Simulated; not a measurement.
# H on the unreconstructed (0001) surface of Ti2AlC (top plane Al), one in a 2x2 cell, started at the site 'top Al'

Calculation: r2SCAN, at the PBE geometry (plane waves to 500 eV, PAW).

Model: 37-atom slab, 13.7 Å thick at the start under the adsorbate, 5x5x1 mesh, Fermi-Dirac 0.1 eV, dipole correction, single point; on the structure that PBE left, in which symmetry held H straight above an Al atom, so that it could not slide to a site that may bind it more strongly; no spin, no spin-orbit, no U, no dispersion correction.

- adsorption energy against ½ H2(g) at the same level: -0.005 eV
- work function of the top face: 4.90 eV
- change of the work function: 0.70 eV
- shift of the top vacuum level against the same slab when clean: 0.69 eV
- height of the binding atom over the top host atoms: 1.667 Å
- nearest host atoms of the binding atom: Al at 1.61 Å, Al at 3.50 Å, Al at 3.50 Å
- host atoms bonded to the adsorbate at the end: Al
- cost: about 2.2 core-minutes (a rough figure)

More negative is more strongly bound.
